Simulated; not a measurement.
Start from CdS in the wurtzite structure (space group P6_3mc, No. 186; a = 4.1962 Å, c = 6.8295 Å).

Modification: hydrostatic tension (P = −1 GPa).

Levels (PAW): PBE (420 eV, no spin-orbit coupling); r2SCAN (500 eV, no SOC); HSE06 (420 eV, without spin-orbit coupling); PBE+SOC (420 eV, noncollinear with spin-orbit coupling).

One geometry, relaxed with PBE, under each level:

Notes on the quantities. electron mass: principal values.

The valence-band top lists the three highest levels at Γ (Kramers pairs under SOC), from the VBM.

```csv
level,band gap,lowest conduction level above the VBM at special points,valence-band top at Γ,electron mass,pressure
PBE,1.06 eV,Γ 1.06 eV; A 2.71 eV; L 3.44 eV; M 3.57 eV,"0.00, 0.00, -0.04 eV","0.12, 0.12, 0.12 mₑ",-10.1 kbar
r2SCAN,___,___,–,___,___
HSE06,2.07 eV,Γ 2.07 eV; A 3.76 eV; L 4.47 eV,–,–,–
PBE+SOC,1.05 eV,Γ 1.05 eV; A 2.69 eV; L 3.42 eV; M 3.55 eV,"0.00, -0.02, -0.07 eV","0.12, 0.12, 0.12 mₑ",-10.6 kbar
```

Problem. Give the withheld r2SCAN results.

Solution. 
- r2SCAN, band gap: 1.52 eV
- r2SCAN, lowest conduction level above the VBM at special points: Γ 1.52 eV; A 3.16 eV; L 3.84 eV; M 4.03 eV
- r2SCAN, electron mass: 0.14, 0.15, 0.15 mₑ
- r2SCAN, pressure: -24.4 kbar

Some levels are single points on a geometry relaxed with another level. Differences between runs with and without spin-orbit coupling are approximate. Masses are band curvatures over ±0.01 Å⁻¹ around the edge. One number stands for values within 4 % of each other. Each relaxation kept the symmetry of its starting cell; stability was not tested.
